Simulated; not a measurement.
Band offsets of GaN less AlN at a (10-10) junction, both in the wurtzite type on the lattice of GaN, plain interfaces, from a 4/4 superlattice relaxed at PBE. Every level ran on that geometry; hybrids on coarser meshes.

Levels used, each named beside its values: PBE (plane waves to 420 eV, PAW); r2SCAN (plane waves to 500 eV, PAW); HSE06 (plane waves to 420 eV, PAW); HSE06 with spin-orbit coupling (plane waves to 420 eV, PAW). Geometries and values that name no level are of the first. Values not marked SOC have no spin–orbit coupling; PBE gaps are too small against experiment. Its k-point mesh 7×5×1, Fermi–Dirac width 0.01 eV. HSE06 ran on meshes of its own (6×4×4, 5×3×1, 5×3×3); its edges and gaps are taken over the mesh and over extra points off it, mostly where PBE has its edges.

```
level                     valence offset (eV)  conduction offset (eV)  alignment
------------------------  -------------------  ----------------------  ---------
PBE                                     +0.54                   -1.20     type I
r2SCAN                                  +0.59                   -1.36     type I
HSE06 edges, PBE line-up                  [?]                     [?]        [?]
HSE06                                     [?]                     [?]          –
HSE06+SOC                                 [?]                     [?]        [?]
```

Fill in the missing entries.


- HSE06 edges, PBE line-up, valence offset (eV): +0.64
- HSE06 edges, PBE line-up, conduction offset (eV): -1.19
- HSE06 edges, PBE line-up, alignment: type I
- HSE06, valence offset (eV): +0.60
- HSE06, conduction offset (eV): -1.23
- HSE06+SOC, valence offset (eV): +0.61
- HSE06+SOC, conduction offset (eV): -1.23
- HSE06+SOC, alignment: type I

Against the last row, PBE's valence offset differs by -0.07 eV and its conduction offset by +0.03 eV (PBE less that row).
